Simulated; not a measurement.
**Carrier properties of BeS (I-4m2)**

Here is the system:

```
BeS
1.0
    0.00000     2.44825     2.39482
    2.44825     0.00000     2.39482
    2.44825     2.44825     0.00000
Be S
1 1
Direct
  0.00000   0.00000   0.00000
  0.75000   0.75000   0.75000
```

These are PBEsol with spin-orbit coupling, rigid bands (plane waves, PAW) values and carry that method's errors. Condition of this run: biaxial stress xx = yy = -2 GPa (compression positive) (the target of the relaxation). Geometry: cell and atoms relaxed with PBEsol, then loaded as said.

```yaml
band_gap: 2.74 eV
electron conductivity mass (300 K, dilute): 0.30 (x), 0.30 (y), 0.78 (z) mₑ
hole conductivity mass (300 K, dilute): 0.72 (x), 0.72 (y), 0.68 (z) mₑ
effective density of states N_c (300 K): 6.8e18 cm⁻³
effective density of states N_v (300 K): 1.6e19 cm⁻³
density_of_states_mass_electrons: 0.42 mₑ
density_of_states_mass_holes: 0.73 mₑ
Seebeck coefficient, n-type 1e19 cm⁻³, 300 K: -193 μV/K
best n-type power factor at 300 K for τ = 10 fs (best axis; densities from 1e16 to 1e21 cm⁻³ tried, whether or not they can be reached): 7.0 μW/(cm·K²) at 3e20 cm⁻³
Seebeck coefficient, p-type 1e19 cm⁻³, 300 K: 310 μV/K
```

Rigid bands; masses and Seebeck coefficients take one relaxation time τ for all states and one kind of carrier; polarons and phonon drag are left out.
